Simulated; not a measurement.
Consider a (110) superlattice of 7 layers of AlP and 7 of ZnS (both in the zinc blende type), in-plane lattice that of AlP; the cell holds Al7P7Zn7S7. Offsets are the edge of ZnS less that of AlP.

Levels used, each named beside its values: PBE (plane waves to 420 eV, PAW); HSE06 (plane waves to 420 eV, PAW). Geometries and values that name no level are of the first. Spin–orbit coupling is left out; PBE gaps are too small against experiment. Its k-point mesh 6×5×1, Fermi–Dirac width 0.01 eV. HSE06 ran on meshes of its own (5×4×5); its edges and gaps are taken over the mesh and over extra points off it, mostly where PBE has its edges.

**Question.** Predict its period, gap and band alignment.

**Answer.** 
```
Quantity                                                                                          Value
----------------------------------------------------------------------  -------------------------------
period                                                                                          26.98 Å
in-plane lattice vector                                                                         3.895 Å
strain of bulk ZnS held on this lattice, in plane and along the normal  +1.19 and +1.17 %, then -0.79 %
PBE gap of the superlattice over the mesh and listed points off it                              1.84 eV
valence offset, ZnS less AlP (PBE)                                                             -0.49 eV
conduction offset, ZnS less AlP (PBE)                                                          -0.24 eV
alignment (PBE)                                                                     type II (staggered)
valence offset, ZnS less AlP (HSE06 edges on the PBE line-up)                                  -0.73 eV
conduction offset, ZnS less AlP (HSE06 edges on the PBE line-up)                               +0.03 eV
```
